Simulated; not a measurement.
**By hand: formation energy of TlCl (CsCl type, Pm-3m) from the elements**

We look at the formation energy of TlCl (CsCl type, Pm-3m) from the elements. Reaction: Tl (hcp) + 1/2 Cl2 (gas) → TlCl (CsCl type). The sign is products less reactants. The value is per atom of the solid.

TlCl (CsCl type, Pm-3m), 2 atoms in the cell. Conventional cell: a = b = c = 3.9177 Å, α = β = γ = 90.00°.

Setting: static, neutral cells (PAW) whose structures rest at the PBE+D3(BJ) level. The program runs with its default PAW set. Other levels take these structures. The lattices are those relaxed with PBE+D3(BJ), so at other levels the solids can be strained, which adds to the spread. A dispersion term (D3(BJ), or D4 for r2SCAN) was computed beside these levels and is taken off wherever the name lacks it. Spin-orbit coupling is left out.

Total energies of the cells in eV, at zero smearing width. They compare only within one column; the weights balance every element.

```tsv
cell	atoms	weight	PBE	LDA
TlCl (CsCl type)	2	+2	-12525.60911	-12192.30057
Tl (hcp)	2	−1	-22888.28357	-22293.13992
Cl2 (gas)	2	−1	-2158.88836	-2087.52179
```

PBE: 2 × (-12525.60911) − (-22888.28357) − (-2158.88836) = -4.046 eV; dividing by 4 atoms gives -1.01 eV/atom.

LDA: 2 × (-12192.30057) − (-22293.13992) − (-2087.52179) = -3.939 eV; dividing by 4 atoms gives -0.98 eV/atom.

What follows from the PBE value: A formula unit of TlCl has 2 atoms, so it forms with -1.0116 × 2 = -2.023 eV, or -195.2 kJ/mol at 96.485 kJ/mol per eV.
